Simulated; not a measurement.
A relaxation of the atoms of GaSb (R3m, 2 atoms in the cell) with the program.

Level of theory: PBEsol, default PAW files made with PBE (plane waves).

The change in words: one atom moved by 0.15 angstrom; relax: default → atoms; relax.f_tol: default → 0.2 eV/Å. Reference geometry:
```
CELL_PARAMETERS angstrom
      0.00000     3.06525     3.06525
      3.06525     0.00000     3.06525
      3.06525     3.06525     0.00000
ATOMIC_POSITIONS crystal
  Ga 0.00000 0.00000 0.00000
  Sb 0.25000 0.25000 0.25000
```

Reference input (self-consistent single point, DFT, PBEsol, plane waves, default PAW files made with PBE): basis.ecutwfc = 420 eV; kpoints.mp_grid.grid = 7 7 7; hamiltonian.xc = pbesol; hamiltonian.pseudopotentials = {kind: paw} (the program's default PAW files); scf.occupations.method = fermi_dirac; scf.occupations.width = 0.02 eV. This run's input differs from it in these lines:

```diff
@@ -7,3 +7,3 @@
   atoms:
-    - { symbol: Ga, position: [0.000000, 0.000000, 0.000000] }
+    - { symbol: Ga, position: [0.014127, 0.014127, 0.014127] }
     - { symbol: Sb, position: [0.250000, 0.250000, 0.250000] }
@@ -18,2 +18,4 @@
   occupations: { method: fermi_dirac, width: 0.02 }
+relax:
+  f_tol: 0.2
 output:
```

The program printed (abridged):

```
   [... SCF lines of the steps left out ...]
relax step   1: F+E_penalty+E_count = -10151.41885412 eV  Δ(F+E_penalty+E_count) = +0.000e0 eV  max|allowed force component| = 8.259e-1 eV/Å  Δτ_max = 0.0000 Å  (6 SCF iters, dr2 threshold 1.00e-4 eV, accepted)
relax step   2: F+E_penalty+E_count = -10151.51134621 eV  Δ(F+E_penalty+E_count) = -9.249e-2 eV  max|allowed force component| = 1.854e-1 eV/Å  Δτ_max = 0.0983 Å  (5 SCF iters, dr2 threshold 4.26e-5 eV, accepted)
relax step   3: F+E_penalty+E_count = -10151.51134629 eV  Δ(F+E_penalty+E_count) = -7.986e-8 eV  max|allowed force component| = 1.853e-1 eV/Å  Δτ_max = 0.0000 Å  (2 SCF iters, accepted)
the relaxation is at rest under the 6 symmetry operations that the run kept from its start: a minimum is not shown …
Stability not checked: this state was not tested for a lower state beside it, because too few of the mixer's solves of this state at the end of the SCF gave a …
Free energy (F): -10151.511346 eV
Internal energy: -10151.511338 eV  (E = F + TS)
E sigma→0 (E₀):  -10151.511342 eV
Entropy (-TS):   -0.000009 eV (-0.004 meV/atom)
Fermi energy:    7.540832 eV
--- Forces (eV/Å), atoms counted from 1 ---
  atom   1  Ga     0.18531694     0.18531694     0.18531694
   [... lines left out ...]
--- Relaxed structure (3 steps of the walk, 3 accepted, 0 SCFs on fresh bases) ---
  F+E_penalty+E_count = -10151.51134629 eV   max|allowed force component| = 1.853e-1 eV/Å
  atoms:
    - { symbol: Ga, position: [0.004865393178209312, 0.004865393178209308, 0.004865393178209308] }
    - { symbol: Sb, position: [0.25926160682179067, 0.25926160682179067, 0.25926160682179067] }
```

The run converged.  The full log also holds: “iter 5 did not close the SCF: its close was put off for the readings that it lacked (scf_convergence_deferred on its scf_iter line)”.

Summary of the result:
* **Free energy E − TS (on the zero of these files)**: -10151.5113 eV
* **Gap on the k-point mesh**: 0.22 eV (of the still distorted structure; the undistorted reference has none at these settings)
* **Pressure**: -0.39 GPa
* **Largest force (vector length)**: 0.321 eV/Å
* **Relaxation steps**: 3

The starting cell has typed, rounded lattice constants, without a prior relaxation at this level. Its lattice was rescaled by up to half a per cent. For this run, on top of that: one atom moved by 0.15 angstrom. Spin-orbit coupling is off. The loose force threshold stopped the relaxation before the atoms were back on their ideal zinc-blende sites, so its end is not a minimum. The program's pressure includes its estimate of the finite-basis (Pulay) stress.

Keys are those of the program.
